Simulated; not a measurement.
The structure below was relaxed with DFT with PBEsol-D3(BJ), PAW potentials and a 420 eV plane-wave cutoff, scalar-relativistic without spin-orbit coupling, earlier PAW set.

```yaml
crystal:
  lattice:
    - [4.07270, 0.00000, 0.00000]
    - [-2.03635, 3.52706, 0.00000]
    - [0.00000, 0.00000, 13.49466]
  atoms:
    - { symbol: I, position: [0.66667, 0.33333, 0.36050] }
    - { symbol: Hg, position: [0.33333, 0.66667, 0.50000] }
    - { symbol: I, position: [0.66667, 0.33333, 0.63950] }
    - { symbol: I, position: [0.00000, 0.00000, 0.86027] }
    - { symbol: Hg, position: [0.66667, 0.33333, 0.00000] }
    - { symbol: I, position: [0.00000, 0.00000, 0.13973] }
```

Task: Find the space group and the Wyckoff positions.

Result: Space group P-6m2 (No. 187); a = b = 4.073 Å, c = 13.495 Å, α = β = 90.00°, γ = 120.00°

```json
[
 {"atom": "I", "site": "2i", "symmetry": "3m.", "x": "0.6667", "y": "0.3333", "z": "0.3605"},
 {"atom": "Hg", "site": "1d", "symmetry": "-6m2", "x": "0.3333", "y": "0.6667", "z": "0.5000"},
 {"atom": "I", "site": "2g", "symmetry": "3m.", "x": "0.0000", "y": "0.0000", "z": "0.1397"},
 {"atom": "Hg", "site": "1e", "symmetry": "-6m2", "x": "0.6667", "y": "0.3333", "z": "0.0000"}
]
```

Task: Describe the coordination.

Result: The crystal has 6 atoms in its conventional cell. Cell: a = b = 4.0727 Å, c = 13.4947 Å, α = β = 90.00°, γ = 120.00°. I1 sees 3 Hg at 3.012 Å (trigonal pyramidal). Hg1 has 6 I at 3.012 Å (trigonal prismatic). I2 has 3 Hg at 3.014 Å (trigonal pyramidal). Hg2 sees 6 I at 3.014 Å (trigonal prismatic). (Neighbours: up to the widest gap in distance over summed covalent radii, below 1.35, at either atom; cation-cation and far metal-metal contacts left out.)

Spin-orbit coupling, missing from the scalar runs, can matter with Hg and I. No phonon test of stability was made. The cell was made from HgI$_{2}$ in the 2H-MoS2 type structure (space group P6_3/mmc, No. 194; a hypothetical phase, not in the database extracts checked; layered, stacked along the Cartesian z axis) by this change: the layers are restacked (two layers a cell, second shifted by a/√3 one way, start P-6m2; a/√3 is a third of the long diagonal of a hexagonal layer's cell, and shifts in brackets are in units of the in-plane vectors) and relaxed.
